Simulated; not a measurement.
Consider the surface energy of the Mo(110) slab, the mean of its two faces. Reaction: 11 Mo (bcc) → cell A.

Cell A: a slab of Mo (bcc, Im-3m) cut along (110), 11 atoms, oblique cell of 3.16 × 2.74 Å (7.1 Å²), symmetry Cmmm, 22.2 Å thick under 16 Å of vacuum, in-plane vectors held at the crystal's; planes from bottom to top: Mo × 11; all atoms within 0.5 Å of the crystal's sites, so no reconstruction; spin state with PBE: run without spin, k-point mesh 18×21×1.
```yaml
crystal:
  lattice:
    - [3.16112, 0.00000, 0.00000]
    - [1.58056, 2.23525, 0.00000]
    - [0.00000, 0.00000, 38.35246]
  atoms:
    - { symbol: Mo, position: [0.00000, 0.00000, 0.21094] }
    - { symbol: Mo, position: [0.50000, 0.00000, 0.26650] }
    - { symbol: Mo, position: [0.00000, 0.00000, 0.32510] }
    - { symbol: Mo, position: [0.50000, 0.00000, 0.38343] }
    - { symbol: Mo, position: [0.00000, 0.00000, 0.44174] }
    - { symbol: Mo, position: [0.50000, 0.00000, 0.50000] }
    - { symbol: Mo, position: [0.00000, 0.00000, 0.55826] }
    - { symbol: Mo, position: [0.50000, 0.00000, 0.61657] }
    - { symbol: Mo, position: [0.00000, 0.00000, 0.67490] }
    - { symbol: Mo, position: [0.50000, 0.00000, 0.73350] }
    - { symbol: Mo, position: [0.00000, 0.00000, 0.78906] }
```

Reference: Mo (bcc, Im-3m), 1 atom in the cell, a perfect crystal on lattice vectors that match the other cells'; spin state with PBE: run without spin, k-point mesh 18×21×20 on the run's own vectors.

Computed with an electronic-structure code (plane waves, PAW), its PAW set soft_1, cutoff 420 eV, 500 eV for r2SCAN. The structures are at rest with PBE, within the held lattices; other levels are single points on them. Neutral cells; Fermi-Dirac smearing of at most 0.10 eV in the solids, energies taken to zero width. The lattices are those relaxed with PBE, so at other levels the solids can be strained, which adds to the spread. A dispersion term (D3(BJ), or D4 for r2SCAN) was computed beside these levels and is taken off wherever the name lacks it. Nuclei at rest; no vibrational terms. Cells are local rest points, mostly with their start's symmetry. No correction for cell size.

Question: What is the computed value (PBE)?

Answer: 2.82 J/m², for 11 Mo (bcc) → cell A.

Question: What do the other levels give, and how wide is the spread?

Answer: 
```json
[
 {"Functional": "PBE+D3(BJ)", "value (J/m²)": "3.66", "less PBE": "0.84"},
 {"Functional": "r2SCAN+D4", "value (J/m²)": "3.27", "less PBE": "0.45"}
]
```

The levels span 0.84 J/m², from PBE (2.82) to PBE+D3(BJ) (3.66).

The program is an electronic-structure code.
